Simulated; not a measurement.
Response to strain in MgS

Start from MgS in the rock salt structure (space group Fm-3m, No. 225; a = 5.230 Å). Axes: x, y, z lie along the cube axes.

Strains are applied to the cell and any free atomic positions relax; under biaxial strain the out-of-plane vector relaxes too; under stress the whole cell relaxes.

Method: PBE (PAW, scalar-relativistic without spin-orbit coupling).

Notes on the quantities. pressure: mean of the normal stresses, compression positive; energy relative to the base: free energy F.

| variant | pressure | volume per atom | gap character | smallest direct gap | energy relative to the base |
|---|---|---|---|---|---|
| base | 0.00 GPa | 17.88 Å³ | indirect, Γ → X | 3.60 eV | 0 meV/atom |
| biaxial strain −0.27 %, plane normal [110], relaxed out of plane | 0.30 GPa | 17.81 Å³ | indirect, Γ → X | 3.61 eV | +0.1 meV/atom |
| biaxial strain +1.18 %, plane normal [111], relaxed out of plane | -1.23 GPa | 18.19 Å³ | indirect, Γ → F | 3.36 eV | +2.5 meV/atom |
| isotropic strain −2.62 % | 6.94 GPa | 16.51 Å³ | indirect, Γ → X | 4.25 eV | +28 meV/atom |
| isotropic strain +0.81 % | -1.70 GPa | 18.32 Å³ | indirect, Γ → X | 3.42 eV | +2.4 meV/atom |
| uniaxial strain ε_xx = +4.29 % | -2.61 GPa | 18.65 Å³ | indirect, Γ → X | … | … |
| uniaxial strain ε_zz = −3.88 % | 3.45 GPa | 17.18 Å³ | indirect, Γ → M | … | +14 meV/atom |
| tensor shear ε_xz = −0.87 % | 0.01 GPa | 17.88 Å³ | indirect, Γ → X | 3.52 eV | +0.9 meV/atom |
| tensor shear ε_yz = +1.93 % | 0.03 GPa | 17.87 Å³ | indirect, Γ → X | 3.40 eV | … |
| uniaxial stress, 5 GPa tension along x | – | 18.49 Å³ | indirect, Γ → X | 3.20 eV | +18 meV/atom |

### Question
Some entries are withheld; estimate them.

### Answer

- uniaxial strain ε_xx = +4.29 %, smallest direct gap: 3.18 eV
- uniaxial strain ε_xx = +4.29 %, energy relative to the base: +12 meV/atom
- uniaxial strain ε_zz = −3.88 %, smallest direct gap: 3.86 eV
- tensor shear ε_yz = +1.93 %, energy relative to the base: +4.5 meV/atom

Beyond what the load breaks, stability against distortions was not tested. k-point labels follow each cell's own Brillouin zone.
